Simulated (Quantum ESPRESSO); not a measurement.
Worked example: self-consistent single point of Be3Ir (I4mm, 4 atoms in the cell) in Quantum ESPRESSO.

Computed with LDA (PZ), GBRV 1.5 ultrasoft (LDA) pseudopotentials (plane waves; Quantum ESPRESSO 7.5).

```yaml
crystal:
  lattice:
    - [-1.62345, 1.62345, 3.60744]
    - [1.62345, -1.62345, 3.60744]
    - [1.62345, 1.62345, -3.60744]
  atoms:
    - { symbol: Be, position: [0.75000, 0.25000, 0.50000] }
    - { symbol: Be, position: [0.25000, 0.75000, 0.50000] }
    - { symbol: Be, position: [0.50693, 0.50693, 0.00000] }
    - { symbol: Ir, position: [0.00000, 0.00000, 0.00000] }
```

Reference input (self-consistent single point, DFT, LDA (PZ), plane waves, GBRV 1.5 ultrasoft (LDA) pseudopotentials): ecutwfc = 40 Ry; ecutrho = 320 Ry; occupations = smearing; smearing = fermi-dirac; degauss = 0.0073499 Ry; potentials = {Be: be_lda_v1.4.uspp.F.UPF, Ir: ir_lda_v1.2.uspp.F.UPF}; K_POINTS = automatic 7 7 7 0 0 0; conv_thr = 1e-10 Ry. This run's input differs from it in these lines:

```diff
@@ -15,5 +15,3 @@
   ecutrho = 320
-  occupations = 'smearing'
-  smearing = 'fermi-dirac'
-  degauss = 0.0073499
+  occupations = 'tetrahedra_opt'
 /
@@ -35,3 +33,3 @@
 K_POINTS {automatic}
-7 7 7  0 0 0
+14 14 14  0 0 0
```

Output, abridged:

```
     Self-consistent Calculation

     iteration #  1     ecut=    40.00 Ry     beta= 0.70

---- Real-time Memory Report at c_bands before calling an iterative solver
           147 MiB given to the printing process from OS
           102 MiB allocation reported by mallinfo(arena+hblkhd)
------------------

     negative rho (up, down):  2.746E-01 0.000E+00

     total energy              =    -264.45623806 Ry
     estimated scf accuracy    <       2.55973058 Ry

     iteration #  2     ecut=    40.00 Ry     beta= 0.70

---- Real-time Memory Report at c_bands before calling an iterative solver
   [... lines left out ...]
           228 MiB given to the printing process from OS
           112 MiB allocation reported by mallinfo(arena+hblkhd)
------------------

     negative rho (up, down):  3.127E-01 0.000E+00

     total energy              =    -265.99737013 Ry
     estimated scf accuracy    <          7.2E-09 Ry

     iteration # 11     ecut=    40.00 Ry     beta= 0.70

---- Real-time Memory Report at c_bands before calling an iterative solver
           228 MiB given to the printing process from OS
           112 MiB allocation reported by mallinfo(arena+hblkhd)
------------------

     negative rho (up, down):  3.127E-01 0.000E+00
     End of self-consistent calculation

     the Fermi energy is    14.0462 ev

!    total energy              =    -265.99737013 Ry
     estimated scf accuracy    <          3.9E-11 Ry

     convergence has been achieved in  11 iterations

     negative rho (up, down):  3.127E-01 0.000E+00

     Forces acting on atoms (cartesian axes, Ry/au):

     atom    1 type  1   force =     0.00000000    0.00000000    0.00182459
     atom    2 type  1   force =     0.00000000    0.00000000    0.00182459
     atom    3 type  1   force =    -0.00000000   -0.00000000   -0.00132381
     atom    4 type  2   force =    -0.00000000   -0.00000000   -0.00232537

     Total force =     0.003717     Total SCF correction =     0.000001

     negative rho (up, down):  3.127E-01 0.000E+00
          total   stress  (Ry/bohr**3)                   (kbar)     P=      -51.01
  -0.00032974  -0.00000000   0.00000000          -48.51       -0.00        0.00
  -0.00000000  -0.00032974   0.00000000           -0.00      -48.51        0.00
   0.00000000   0.00000000  -0.00038071            0.00        0.00      -56.00

   JOB DONE.
```

The run converged in 11 iterations. Against the reference run the printed total energy goes down by 2.5 meV/atom (the reference's includes the smearing term -TS, the tetrahedron run's has none, and the mesh changes too, so this is not a pure k-mesh error), the pressure goes from -4.78 to -5.10 GPa and the largest force hardly changes (0.058 to 0.060 eV/Å).

The starting cell comes from a database of computed structures (which also holds hypothetical and non-ambient phases and stackings), without a prior relaxation at this level. Its lattice was rescaled by up to half a per cent. One atom was moved a little off its site on purpose. Spin polarisation is off. With a pressure of about -5 GPa the cell is away from its equilibrium volume at this level.

Cost on one core of a shared machine: roughly 2 min.
